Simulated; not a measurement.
# A self-consistent single point of NaI (Fm-3m, 2 atoms in the cell) with the unnamed code

Method of the run: PBE0, default PAW files made with PBE (plane waves; the unnamed code).

The input file:

Unnamed-code input:
```yaml
# NaI
crystal:
  lattice:
    - [0.000000, 3.295581, 3.295581]
    - [3.295581, 0.000000, 3.295581]
    - [3.295581, 3.295581, 0.000000]
  atoms:
    - { symbol: Na, position: [0.000000, 0.000000, 0.000000] }
    - { symbol: I, position: [0.500000, 0.500000, 0.500000] }
basis:
  ecutwfc: 420.0
kpoints:
  mp_grid: { grid: [7, 7, 7] }
hamiltonian:
  xc: pbe0
  pseudopotentials: { kind: paw }
scf:
  occupations: { method: fixed }
output:
  forces: true
  eigenvalues: true
  stress: true
```

Log, with long lists cut:

```
WARN output.stress: scf.convergence.dr2_threshold = 1e-7 eV (the SCF's general default) is looser than the 2e-10 eV advised for a printed stress (1e-10 eV for …
WARN output.stress: scf.exx.energy_threshold = 1e-6 eV is looser than the 2e-8 eV advised for a stress under a hybrid functional (1e-8 eV for each atom of the …
Pseudopotentials: kind: paw
Pseudopotential: Na, paw, valence charge 9
Pseudopotential: I, paw, valence charge 17
davidson cushion auto → on  (no smearing: the cushion is to keep the highest requested band from converging to the state above it …
Crystal: 2 atoms, lattice volume = 71.586 Å³
Basis set: ecut = 420 eV, 1411 PW (Γ), exchange–correlation on 64×64×64 points (8 copies of the dense FFT grid, shifted against one another)
Bands: 17, of which v1, the nominal top of the filled ones, is band 13 counted from 1 (12 counted from 0)
Symmetry: 48 space group operations
Space group: Fm-3m (ITA 225), of the structure as read, at distance tolerance 4.2e-5 Å
k-points: 20 of 343
PAW frozen core: Na, regenerated for the run's functional, and the local potential with it
PAW frozen core: I, regenerated for the run's functional, and the local potential with it
Initial density: superposition of atomic densities (neutral atoms: chi_scale 0, normalization atom), corrected by the library's trained network
Initial wavefunctions: pseudopotential atomic-orbital guess
Eigensolver: davidson
Functional: x = pbe(κ = 0.804, μ = 0.2195149727645171), c = pbe(β = 0.06672455060314922), warm-up for x = 0.75 pbe(κ = 0.804, μ = 0.2195149727645171) + 0.25 exact, c = pbe(β = 0.06672455060314922)
   [... inner SCF lines left out ...]
SCF 1 stopped early in 2 iterations: F = -9001.882134 eV  dr2 = 3.12e-6
Functional: x = 0.75 pbe(κ = 0.804, μ = 0.2195149727645171) + 0.25 exact, c = pbe(β = 0.06672455060314922)
Exchange kernel: α = 0.2500, full range, Wigner–Seitz truncation, v(0) = 29285.9193 eV·Å³, q-mesh 7×7×7, nearest image of the exchange supercell L = 32.62 Å, …
SCF 2 stopped early in 5 iterations: F = -9006.138245 eV  dr2 = 1.67e-6
hybrid outer 1: dexx = +3.789e-3 eV, tail = 1.27e-5 eV
Exchange kernel: α = 0.2500, full range, Wigner–Seitz truncation, v(0) = 29285.9193 eV·Å³, q-mesh 7×7×7, nearest image of the exchange supercell L = 32.62 Å, …
SCF 3 converged in 3 iterations: F = -9006.138156 eV  dr2 = 7.04e-9
hybrid outer 2: dexx = +1.166e-7 eV, tail = 2.70e-8 eV, Δε = 3.86e-3 eV (about 2.75e-4 eV left of the loop's levels)
hybrid SCF converged: 2 outer / 8 inner (+2 warm-up), last move |dexx| = 1.17e-7 eV, tail = 2.70e-8 eV
Stability not checked (fock_operator)
Free energy (F): -9006.138156 eV
Frozen-core exchange: fock
Harris-Foulkes:  -9006.138156 eV  (|F-HF|=8.82e-9)
Internal energy: -9006.138156 eV  (E = F + TS)
E sigma→0 (E₀):  -9006.138156 eV
Fermi energy:    1.483593 eV
--- Per-component energies (eV) ---
  E_band       = -702.274816
  E_kinetic    = 309.541483
  E_local      = -3420.094423  (includes V_loc(G=0)·N_el)
  E_nonlocal   = 24.796181
  E_hartree    = 1548.772874
  E_xc         = -128.774884
  E_vxc        = -137.890607  (∫ρ·V_xc dr)
  E_exx        = -103.987373  (= α·E_x^exact, valence–valence)
  E_paw        = -5018.705658  (= ΣΔE_a)
  E_vpaw       = -368.202152  (= ΣTr[D̂ρ^β])
  E_aug_tail   = -0.000037  (compensation charges beyond the density's cutoff)
  E_ewald      = -2217.304360
  E_core_change = -0.381958  (= ΣΔE_core)
  E_smearing   = -0.000000  (= −TS)
  E_closure    = -0.000000  (closes the sum)
  Σ components = -9006.138156   (vs F -9006.138156, Δ=0.00e0)
--- Forces (eV/Å), atoms counted from 1 ---
  atom   1  Na     0.00000000    -0.00000000     0.00000000
  atom   2  I      0.00000000    -0.00000000    -0.00000000
  max |Σ_I F_I| component: 1.38e-29 eV/Å
--- Stress (GPa, compression-positive) ---
       -0.709957       0.000000      -0.000000
        0.000000      -0.709957      -0.000000
       -0.000000       0.000000      -0.709957
  P = ⅓ Tr σ = -0.7100 GPa (-7.100 kbar)
  The stress holds the Pulay correction. Without it, at fixed plane waves, as pw.x and ABINIT print it: P = -0.7229 GPa
--- Band table (eV; the first three rows and the last of 20) ---
  k-point 0: bands = ["-53.1981", "-43.8772", "-43.8772", "-43.8739", "-43.8739", "-43.8739", "-23.3669", "-23.3669", "-23.3669", "-10.3752", "1.4836", "1.4836", "1.4836", "6.6739", "11.2060", "11.2060", "11.2060"]
  k-point 1: bands = ["-53.1981", "-43.8772", "-43.8772", "-43.8739", "-43.8739", "-43.8738", "-23.3677", "-23.3670", "-23.3670", "-10.3209", "0.9332", "1.4273", "1.4273", "7.3032", "10.7362", "11.3797", "11.3797"]
  k-point 2: bands = ["-53.1981", "-43.8771", "-43.8771", "-43.8738", "-43.8738", "-43.8738", "-23.3693", "-23.3670", "-23.3670", "-10.1933", "-0.0092", "1.3075", "1.3075", "8.1124", "10.8102", "11.1098", "11.1098"]
  k-point 19: bands = ["-53.1980", "-43.8771", "-43.8770", "-43.8738", "-43.8738", "-43.8738", "-23.3693", "-23.3692", "-23.3680", "-9.9890", "-0.0040", "0.0661", "0.7403", "8.8926", "10.1721", "11.0869", "11.5224"]
```

The run converged, with 10 iterations in all over 3 SCF loops.

The starting cell comes from a database of computed structures (which also holds hypothetical and non-ambient phases and stackings), without a prior relaxation at this level. Its lattice was rescaled by a random factor within 2.5 % of one. Spin-orbit coupling is off. The unnamed code's pressure includes its estimate of the finite-basis (Pulay) stress.

Cost on one core of a shared machine: roughly 3 min.
